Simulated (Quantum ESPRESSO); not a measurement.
Output of a Quantum ESPRESSO run (abridged):

```
     Message from routine setup:
     using ibrav=0 with symmetry is DISCOURAGED, use correct ibrav instead
     G-vector sticks info
     --------------------
     sticks:   dense  smooth     PW     G-vecs:    dense   smooth      PW
     Sum        5721    5721   1527               312945   312945   43093

     bravais-lattice index     =            0
     lattice parameter (alat)  =      10.8054  a.u.
     unit-cell volume          =    2956.6839 (a.u.)^3
     number of atoms/cell      =           28
     number of atomic types    =            3
     number of electrons       =       280.00
     number of Kohn-Sham states=          168
     kinetic-energy cutoff     =      85.0000  Ry
     charge density cutoff     =     340.0000  Ry
     scf convergence threshold =      1.0E-09
     mixing beta               =       0.5000
     number of iterations used =            8  plain     mixing
     Exchange-correlation= PBESOL
                           (   1   4  10   8   0   0   0)

     crystal axes: (cart. coord. in units of alat)
               a(1) = (   1.000000   0.000000   0.000000 )
               a(2) = (   0.000000   1.809878   0.000000 )
               a(3) = (  -0.711789   0.000000   1.294890 )

     reciprocal axes: (cart. coord. in units 2 pi/alat)
               b(1) = (  1.000000 -0.000000  0.549691 )
               b(2) = (  0.000000  0.552524 -0.000000 )
               b(3) = (  0.000000  0.000000  0.772267 )

     ./Zn.upf
     Pseudo is Norm-conserving + core correction, Zval = 20.0
     Using radial grid of 1312 points,  6 beta functions with:

     ./Sb.upf
     Pseudo is Norm-conserving + core correction, Zval = 15.0
     Using radial grid of 1426 points,  8 beta functions with:

     ./F.upf
     Pseudo is Norm-conserving + core correction, Zval =  7.0
     Using radial grid of  832 points,  5 beta functions with:

     atomic species   valence    mass     pseudopotential
     Zn               20.00    65.38000     Zn( 1.00)
     Sb               15.00   121.76000     Sb( 1.00)
     F                 7.00    18.99840     F ( 1.00)

      4 Sym. Ops., with inversion, found ( 2 have fractional translation)

   Cartesian axes

     site n.     atom                  positions (alat units)
         1        Zn     tau(   1) = (  -0.0342303   1.7932812   1.0201918  )
         2        Zn     tau(   2) = (   0.3224410   0.0165966   0.2746979  )
         3        Zn     tau(   3) = (  -0.0334536   0.8883423   0.9221427  )
         4        Zn     tau(   4) = (   0.3216643   0.9215354   0.3727469  )
         5        Sb     tau(   5) = (   0.4684400   1.3776789   0.8506777  )
         6        Sb     tau(   6) = (  -0.1802293   0.4321988   0.4442119  )
   [... 17 lines left out ...]
        24        F      tau(  24) = (   0.5114616   0.6692204   0.4891446  )
        25        F      tau(  25) = (   0.1594905   1.2511685   1.1628886  )
        26        F      tau(  26) = (   0.1287202   0.5587093   0.1320010  )
        27        F      tau(  27) = (  -0.2271745   0.3462296   0.7794459  )
        28        F      tau(  28) = (   0.5153852   1.4636481   0.5154438  )

     number of k points=     3  Gaussian smearing, width (Ry)=  0.0007
                       cart. coord. in units 2pi/alat
        k(    1) = (   0.1666667   0.1381309   0.2846818), wk =   0.6666667
        k(    2) = (   0.1666667   0.1381309  -0.1014515), wk =   0.6666667
        k(    3) = (  -0.5000000   0.1381309  -0.0817789), wk =   0.6666667

     Dense  grid:   312945 G-vectors     FFT dimensions: (  64, 120,  96)

     Initial potential from superposition of free atoms

     starting charge     279.9973, renormalised to     280.0000

     Self-consistent Calculation

     iteration #  1     ecut=    85.00 Ry     beta= 0.50
     Davidson diagonalization with overlap
     ethr =  1.00E-02,  avg # of iterations =  6.0

     total energy              =   -3379.81111269 Ry
     estimated scf accuracy    <       3.55580651 Ry

     iteration #  2     ecut=    85.00 Ry     beta= 0.50
     Davidson diagonalization with overlap
     ethr =  1.27E-03,  avg # of iterations =  2.0

     total energy              =   -3380.84553301 Ry
     estimated scf accuracy    <       0.70512876 Ry

     iteration #  3     ecut=    85.00 Ry     beta= 0.50
     Davidson diagonalization with overlap
     ethr =  2.52E-04,  avg # of iterations =  2.0

     total energy              =   -3380.95905171 Ry
     estimated scf accuracy    <       0.03877506 Ry

   [... 6 blocks of this kind left out ...]

     iteration # 10     ecut=    85.00 Ry     beta= 0.50
     Davidson diagonalization with overlap
     ethr =  2.29E-11,  avg # of iterations =  2.0

     total energy              =   -3380.96336458 Ry
     estimated scf accuracy    <          3.9E-09 Ry

     iteration # 11     ecut=    85.00 Ry     beta= 0.50
     Davidson diagonalization with overlap
     ethr =  1.39E-12,  avg # of iterations =  3.3

     End of self-consistent calculation

          k = 0.1667 0.1381 0.2847 ( 39135 PWs)   bands (ev):

  -119.5356-119.5356-119.5356-119.5356 -73.9117 -73.9117 -73.9117 -73.9117
   -73.8645 -73.8645 -73.8645 -73.8645 -73.8331 -73.8331 -73.8331 -73.8331
   -24.4633 -24.4632 -24.4499 -24.4497 -24.4434 -24.4433 -24.4429 -24.4428
   [... 18 lines left out ...]

          k = 0.1667 0.1381-0.1015 ( 39106 PWs)   bands (ev):

  -119.5356-119.5356-119.5356-119.5356 -73.9117 -73.9117 -73.9117 -73.9117
   -73.8645 -73.8645 -73.8645 -73.8645 -73.8331 -73.8331 -73.8331 -73.8331
   -24.4632 -24.4631 -24.4500 -24.4499 -24.4437 -24.4431 -24.4430 -24.4426
   [... 18 lines left out ...]

          k =-0.5000 0.1381-0.0818 ( 39143 PWs)   bands (ev):

  -119.5356-119.5356-119.5356-119.5356 -73.9117 -73.9117 -73.9117 -73.9117
   -73.8645 -73.8645 -73.8645 -73.8645 -73.8331 -73.8331 -73.8331 -73.8331
   -24.4632 -24.4631 -24.4497 -24.4496 -24.4439 -24.4435 -24.4431 -24.4430
   [... 18 lines left out ...]

     the Fermi energy is     6.2800 ev

!    total energy              =   -3380.96336458 Ry
     estimated scf accuracy    <          4.8E-10 Ry
     smearing contrib. (-TS)   =      -0.00000000 Ry
     internal energy E=F+TS    =   -3380.96336458 Ry

     The total energy is F=E-TS. E is the sum of the following terms:
     one-electron contribution =   -2451.88944013 Ry
     hartree contribution      =    1341.05128148 Ry
     xc contribution           =    -574.43088457 Ry
     ewald contribution        =   -1695.69432136 Ry

     convergence has been achieved in  11 iterations

     Forces acting on atoms (cartesian axes, Ry/au):

     atom    1 type  1   force =    -0.00217684    0.00148161    0.00885415
     atom    2 type  1   force =     0.00217684   -0.00148161   -0.00885415
     atom    3 type  1   force =     0.00217684    0.00148161   -0.00885415
     atom    4 type  1   force =    -0.00217684   -0.00148161    0.00885415
     atom    5 type  2   force =    -0.00500493    0.00331189   -0.00357645
     atom    6 type  2   force =     0.00500493   -0.00331189    0.00357645
   [... 17 lines left out ...]
     atom   24 type  3   force =    -0.00683103    0.00886863   -0.00092496
     atom   25 type  3   force =    -0.00612835   -0.00026325    0.00942014
     atom   26 type  3   force =     0.00612835    0.00026325   -0.00942014
     atom   27 type  3   force =     0.00612835   -0.00026325   -0.00942014
     atom   28 type  3   force =    -0.00612835    0.00026325    0.00942014

     Total force =     0.051965     Total SCF correction =     0.000091

          total   stress  (Ry/bohr**3)                   (kbar)     P=      -22.59
  -0.00013265   0.00000000  -0.00002496          -19.51        0.00       -3.67
   0.00000000  -0.00016843   0.00000000            0.00      -24.78        0.00
  -0.00002496   0.00000000  -0.00015962           -3.67        0.00      -23.48

   JOB DONE.
```

### Question
What input produced this log?

### Answer
Other spellings and defaults could give the same log, and not every line can be read from it. The input that was run (DFT, PBEsol, plane waves, PseudoDojo standard norm-conserving (PBESOL) pseudopotentials):

```fortran
&control
    calculation = 'scf'
    prefix = 'run'
    outdir = './tmp/'
    pseudo_dir = './'
    tprnfor = .true.
    tstress = .true.
/
&system
    ibrav = 0
    nat = 28
    ntyp = 3
    ecutwfc = 85
    occupations = 'smearing'
    smearing = 'gaussian'
    degauss = 0.000734986
/
&electrons
    conv_thr = 1.0d-9
    mixing_beta = 0.5
/
ATOMIC_SPECIES
Zn    65.3800  Zn.upf
Sb   121.7600  Sb.upf
F     18.9984  F.upf
ATOMIC_POSITIONS crystal
Zn    0.5265600000    0.9908300000    0.7878600000
Zn    0.4734400000    0.0091700000    0.2121400000
Zn    0.4734400000    0.4908300000    0.7121400000
Zn    0.5265600000    0.5091700000    0.2878600000
Sb    0.9360500000    0.7612000000    0.6569500000
Sb    0.0639500000    0.2388000000    0.3430500000
Sb    0.0639500000    0.2612000000    0.8430500000
Sb    0.9360500000    0.7388000000    0.1569500000
F     0.6239500000    0.8898700000    0.6262500000
F     0.3760500000    0.1101300000    0.3737500000
F     0.3760500000    0.3898700000    0.8737500000
F     0.6239500000    0.6101300000    0.1262500000
F     0.6481500000    0.6111800000    0.5224900000
F     0.3518500000    0.3888200000    0.4775100000
F     0.3518500000    0.1111800000    0.9775100000
F     0.6481500000    0.8888200000    0.0224900000
F     0.8361300000    0.4336200000    0.8100600000
F     0.1638700000    0.5663800000    0.1899400000
F     0.1638700000    0.9336200000    0.6899400000
F     0.8361300000    0.0663800000    0.3100600000
F     0.7803400000    0.1302400000    0.8777500000
F     0.2196600000    0.8697600000    0.1222500000
F     0.2196600000    0.6302400000    0.6222500000
F     0.7803400000    0.3697600000    0.3777500000
F     0.7987200000    0.6913000000    0.8980600000
F     0.2012800000    0.3087000000    0.1019400000
F     0.2012800000    0.1913000000    0.6019400000
F     0.7987200000    0.8087000000    0.3980600000
K_POINTS automatic
3 2 2  1 1 1
CELL_PARAMETERS angstrom
   5.7179730000     0.0000000000     0.0000000000
   0.0000000000    10.3488320000     0.0000000000
  -4.0699920000     0.0000000000     7.4041440000
```

The starting cell comes from a database of computed structures (which also holds hypothetical and non-ambient phases and stackings), without a prior relaxation at this level. Its lattice was rescaled by a random factor within 2.5 % of one.
